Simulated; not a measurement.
The reference is PbSe in the rock salt structure (space group Fm-3m, No. 225).

```
CELL_PARAMETERS angstrom
      0.00000     3.10889     3.10889
      3.10889     0.00000     3.10889
      3.10889     3.10889     0.00000
ATOMIC_POSITIONS crystal
  Pb 0.00000 0.00000 0.00000
  Se 0.50000 0.50000 0.50000
```

Cartesian axes are those of the cell as printed.

Level of theory: PBE, PAW, cutoff 420 eV, no spin-orbit coupling.

For the base:

- Pressure: -0.01 GPa

The change: biaxial strain −2.00 %, plane normal [001], relaxed out of plane (Cartesian); in-plane vectors clamped, the third vector and the atoms free.

Q: Estimate the effect on the ratio −ε⊥/ε∥.

A: The ratio −ε⊥/ε∥ is 0.21.

Q: What does the calculation give for the energy relative to the base after the change?

A: The energy grows by 10 meV/atom.

Q: What happens to the pressure?

A: The pressure (mean of the normal stresses, compression positive) goes up by 1.91 GPa to 1.90 GPa.

No phonon test of stability was made.
